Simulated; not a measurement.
**Cs2AgBiBr6: response to strain**

Consider Cs$_{2}$AgBiBr$_{6}$ (space group Fm-3m, No. 225).

```yaml
crystal:
  lattice:
    - [0.00000, 5.73955, 5.73955]
    - [5.73955, 0.00000, 5.73955]
    - [5.73955, 5.73955, 0.00000]
  atoms:
    - { symbol: Bi, position: [0.00000, 0.00000, 0.00000] }
    - { symbol: Ag, position: [0.50000, 0.50000, 0.50000] }
    - { symbol: Cs, position: [0.25000, 0.25000, 0.25000] }
    - { symbol: Cs, position: [0.75000, 0.75000, 0.75000] }
    - { symbol: Br, position: [0.25134, 0.74866, 0.25134] }
    - { symbol: Br, position: [0.25134, 0.74866, 0.74866] }
    - { symbol: Br, position: [0.74866, 0.25134, 0.74866] }
    - { symbol: Br, position: [0.74866, 0.25134, 0.25134] }
    - { symbol: Br, position: [0.25134, 0.25134, 0.74866] }
    - { symbol: Br, position: [0.74866, 0.74866, 0.25134] }
```

Cartesian axes are those of the cell as printed.

Strains are applied to the cell and any free atomic positions relax; under biaxial strain the out-of-plane vector relaxes too.

Method: PBE, PAW, 420 eV (without spin-orbit coupling).

Notes on the quantities. in-plane stress: mean in-plane stress (compression positive).

```tsv
variant	out-of-plane strain	in-plane stress	smallest direct gap
base	–	–	2.30 eV
biaxial strain +0.63 %, plane normal [111], relaxed out of plane	-0.73 %	-0.2 GPa	2.28 eV
biaxial strain +1.25 %, plane normal [111], relaxed out of plane	-1.39 %	-0.3 GPa	2.26 eV
biaxial strain +1.88 %, plane normal [111], relaxed out of plane	-2.04 %	-0.5 GPa	2.23 eV
biaxial strain +2.50 %, plane normal [111], relaxed out of plane	-2.67 %	-0.6 GPa	2.21 eV
```

Spin-orbit coupling, missing from the scalar runs, can matter with Bi. No phonon test of stability was made.
